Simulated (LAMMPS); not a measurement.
Symmetric tilt boundaries about [1-10] in Pd (fcc) at 0 K, each the lowest of many starting structures.

Level of theory: classical force field (static), pair style eam, the elements' _u3.eam files (universal-3 set of Foiles, Baskes and Daw), run in LAMMPS.

```json
[
 {"rotation (°)": "20.1", "energy": "0.576 J/m²", "Σ": "33", "excess volume": "0.13 Å", "plane": "(118)"},
 {"rotation (°)": "22.8", "energy": "0.596 J/m²", "Σ": "51", "excess volume": "0.13 Å", "plane": "(117)"},
 {"rotation (°)": "26.5", "energy": "0.653 J/m²", "Σ": "19", "excess volume": "0.14 Å", "plane": "(116)"},
 {"rotation (°)": "44", "energy": "0.353 J/m²", "Σ": "57", "excess volume": "0.18 Å", "plane": "(227)"},
 {"rotation (°)": "50.5", "energy": "0.300 J/m²", "Σ": "11", "excess volume": "0.12 Å", "plane": "(113)"},
 {"rotation (°)": "70.5", "energy": "0.535 J/m²", "Σ": "3", "excess volume": "0.04 Å", "plane": "(112)"},
 {"rotation (°)": "86.6", "energy": "0.559 J/m²", "Σ": "17", "excess volume": "0.03 Å", "plane": "(223)"},
 {"rotation (°)": "109", "energy": "0.007 J/m²", "Σ": "3", "excess volume": "0.00 Å", "plane": "(111)"},
 {"rotation (°)": "121", "energy": "0.475 J/m²", "Σ": "33", "excess volume": "0.16 Å", "plane": "(554)"},
 {"rotation (°)": "130", "energy": "0.668 J/m²", "Σ": "11", "excess volume": "0.18 Å", "plane": "(332)"},
 {"rotation (°)": "141", "energy": "0.768 J/m²", "Σ": "9", "excess volume": "0.16 Å", "plane": "(221)"},
 {"rotation (°)": "145", "energy": "0.807 J/m²", "Σ": "89", "excess volume": "0.19 Å", "plane": "(994)"},
 {"rotation (°)": "148", "energy": "0.662 J/m²", "Σ": "27", "excess volume": "0.11 Å", "plane": "(552)"},
 {"rotation (°)": "153", "energy": "0.779 J/m²", "Σ": "19", "excess volume": "0.19 Å", "plane": "(331)"},
 {"rotation (°)": "162", "energy": "0.717 J/m²", "Σ": "83", "excess volume": "0.16 Å", "plane": "(992)"}
]
```

Caution (rows 20.1; 44; 148): the lowest energy was reached by under three starts, so a lower structure may have been missed.
